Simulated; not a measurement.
Starting geometry of a relaxation of a model of amorphous In$_{24}$O$_{37}$Li$_{2}$, as a machine-learned potential (CHGNet) left it. It is a model cell: composition and starting density were chosen by hand, and all elements were melted together.

```yaml
crystal:
  lattice:
    - [9.56229, 0.00000, 0.00000]
    - [0.00000, 9.56229, 0.00000]
    - [0.00000, 0.00000, 9.56229]
  atoms:
    - { symbol: In, position: [0.87901, 0.82516, 0.44459] }
    - { symbol: In, position: [0.89894, 0.60409, 0.17795] }
    - { symbol: In, position: [0.20170, 0.04833, 0.50218] }
    - { symbol: In, position: [0.73159, 0.40001, 0.87653] }
    - { symbol: In, position: [0.19694, 0.07205, 0.17451] }
    - { symbol: In, position: [0.21809, 0.01430, 0.84441] }
    - { symbol: In, position: [0.22626, 0.73560, 0.21519] }
    - { symbol: In, position: [0.51031, 0.99479, 0.29998] }
    - { symbol: In, position: [0.57137, 0.63685, 0.46440] }
    - { symbol: In, position: [0.57410, 0.74981, 0.07238] }
    - { symbol: In, position: [0.40916, 0.58054, 0.85764] }
    - { symbol: In, position: [0.80057, 0.75143, 0.76874] }
    - { symbol: In, position: [0.91650, 0.92448, 0.05985] }
    - { symbol: In, position: [0.00768, 0.31376, 0.06646] }
    - { symbol: In, position: [0.48303, 0.89586, 0.66676] }
    - { symbol: In, position: [0.20498, 0.67026, 0.59595] }
    - { symbol: In, position: [0.16408, 0.36935, 0.75402] }
    - { symbol: In, position: [0.90277, 0.49287, 0.54978] }
    - { symbol: In, position: [0.60829, 0.23723, 0.53584] }
    - { symbol: In, position: [0.90435, 0.14324, 0.68086] }
    - { symbol: In, position: [0.40930, 0.25114, 0.98400] }
    - { symbol: In, position: [0.61693, 0.34565, 0.21611] }
    - { symbol: In, position: [0.26587, 0.41515, 0.33605] }
    - { symbol: In, position: [0.64705, 0.04408, 0.90983] }
    - { symbol: O, position: [0.38368, 0.36776, 0.79754] }
    - { symbol: O, position: [0.79903, 0.60747, 0.38079] }
    - { symbol: O, position: [0.24481, 0.88754, 0.65721] }
    - { symbol: O, position: [0.63206, 0.24443, 0.00699] }
    - { symbol: O, position: [0.60226, 0.82616, 0.84969] }
    - { symbol: O, position: [0.74818, 0.53985, 0.70571] }
    - { symbol: O, position: [0.12585, 0.45248, 0.54516] }
    - { symbol: O, position: [0.29755, 0.62582, 0.39190] }
    - { symbol: O, position: [0.99572, 0.79408, 0.24941] }
    - { symbol: O, position: [0.20271, 0.21044, 0.35176] }
    - { symbol: O, position: [0.43678, 0.67220, 0.64583] }
    - { symbol: O, position: [0.68788, 0.20246, 0.73772] }
    - { symbol: O, position: [0.97629, 0.71004, 0.60987] }
    - { symbol: O, position: [0.35622, 0.71122, 0.04027] }
    - { symbol: O, position: [0.26866, 0.92307, 0.32548] }
    - { symbol: O, position: [0.94983, 0.32991, 0.84600] }
    - { symbol: O, position: [0.66238, 0.15943, 0.32956] }
    - { symbol: O, position: [0.89893, 0.70863, 0.97486] }
    - { symbol: O, position: [0.18863, 0.58801, 0.80677] }
    - { symbol: O, position: [0.09864, 0.49448, 0.17758] }
    - { symbol: O, position: [0.53214, 0.41901, 0.43098] }
    - { symbol: O, position: [0.69761, 0.93574, 0.10238] }
    - { symbol: O, position: [0.40888, 0.38807, 0.16269] }
    - { symbol: O, position: [0.97146, 0.11872, 0.16581] }
    - { symbol: O, position: [0.45434, 0.06339, 0.51559] }
    - { symbol: O, position: [0.68606, 0.82030, 0.56519] }
    - { symbol: O, position: [0.81185, 0.41270, 0.11921] }
    - { symbol: O, position: [0.41275, 0.06868, 0.11863] }
    - { symbol: O, position: [0.96646, 0.01921, 0.49356] }
    - { symbol: O, position: [0.18798, 0.20752, 0.97973] }
    - { symbol: O, position: [0.13712, 0.90261, 0.01342] }
    - { symbol: O, position: [0.43313, 0.05449, 0.82602] }
    - { symbol: O, position: [0.13286, 0.15694, 0.69071] }
    - { symbol: O, position: [0.84287, 0.28666, 0.51404] }
    - { symbol: O, position: [0.59581, 0.55099, 0.97378] }
    - { symbol: O, position: [0.54888, 0.77596, 0.29288] }
    - { symbol: O, position: [0.86542, 0.97770, 0.83451] }
    - { symbol: Li, position: [0.87932, 0.15308, 0.35638] }
    - { symbol: Li, position: [0.09941, 0.70817, 0.93018] }
```

Level of theory: PBE, scalar-relativistic without spin-orbit coupling (plane waves to 420 eV, PAW). Sampling: the zone centre alone; Fermi-Dirac width 0.02 eV; no spin polarisation. The cell may change its shape at fixed volume.

Bonds are counted up to In-In 3.12 Å, In-O 2.80 Å, In-Li 2.99 Å, O-O 1.58 Å, O-Li 2.33 Å, Li-Li 2.86 Å. Two cations that share two anions don't count as bonded, nor two that share one unless they lie closer than In-In 3.04 Å, In-Li 2.91 Å, Li-Li 2.78 Å.

**Question.** What does the relaxation do?

**Answer.** The energy falls by 9 meV/atom in 14 steps, and the largest force component goes from 0.28 to 0.028 eV/Å. The run converged. Stress components of up to 1.3 GPa stay. Mean coordination at one set of cut-offs (metal atoms count anions alone where O, N, F or Cl are present): In 5.62 to 5.54, O 3.84 to 3.78, Li 3.50 to 3.50.

**Question.** Which 6 atoms move most, and how (Å, apart from the cell's own change and a common shift)?

**Answer.** 
| atom | dx | dy | dz |
|---|---|---|---|
| O32 | -0.30 | -0.01 | -0.08 |
| In23 | -0.27 | -0.01 | -0.02 |
| O44 | -0.10 | -0.22 | -0.01 |
| O45 | 0.24 | 0.01 | 0.04 |
| In14 | -0.16 | -0.12 | 0.02 |
| In9 | 0.19 | -0.03 | 0.01 |
